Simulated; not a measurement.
# A computed series for InP: thickness series

The reference is InP in the zinc blende structure (space group F-43m, No. 216; a = 5.9070 Å). Axes: x, y, z lie along the cube axes.

Free-standing slabs (2 atom(s) a layer) normal to [110] with 15 Å of vacuum; in-plane cell held at bulk. The atoms were relaxed within the starting symmetry, which keeps the single layer flat and gives slabs with an odd number of layers a mirror plane through their middle; lower-symmetry, buckled forms of these were not tried.

Level of theory: r2SCAN, PAW, 500 eV (no spin-orbit coupling).

Notes on the quantities. layer's space group: with vacuum.

```json
[
 {"change": "base", "layer's space group": "–", "gap character": "–", "band gap": "1.03 eV"},
 {"change": "1 layer", "layer's space group": "Pmm2 (No. 25)", "gap character": "direct at U", "band gap": "0.32 eV"},
 {"change": "2 layers", "layer's space group": "Pmn2_1 (No. 31)", "gap character": "indirect, Γ → Γ–X (78 % along)", "band gap": "2.10 eV"},
 {"change": "3 layers", "layer's space group": "Pmm2 (No. 25)", "gap character": "indirect, Γ → X", "band gap": "0.93 eV"},
 {"change": "4 layers", "layer's space group": "Pmn2_1 (No. 31)", "gap character": "direct at Γ", "band gap": "1.62 eV"},
 {"change": "5 layers", "layer's space group": "Pmm2 (No. 25)", "gap character": "indirect, Γ → X", "band gap": "1.39 eV"},
 {"change": "6 layers", "layer's space group": "Pmn2_1 (No. 31)", "gap character": "direct at Γ", "band gap": "1.44 eV"},
 {"change": "7 layers", "layer's space group": "Pmm2 (No. 25)", "gap character": "direct at Γ", "band gap": "1.37 eV"}
]
```

No phonon test of stability was made. k-point labels follow each cell's own Brillouin zone.
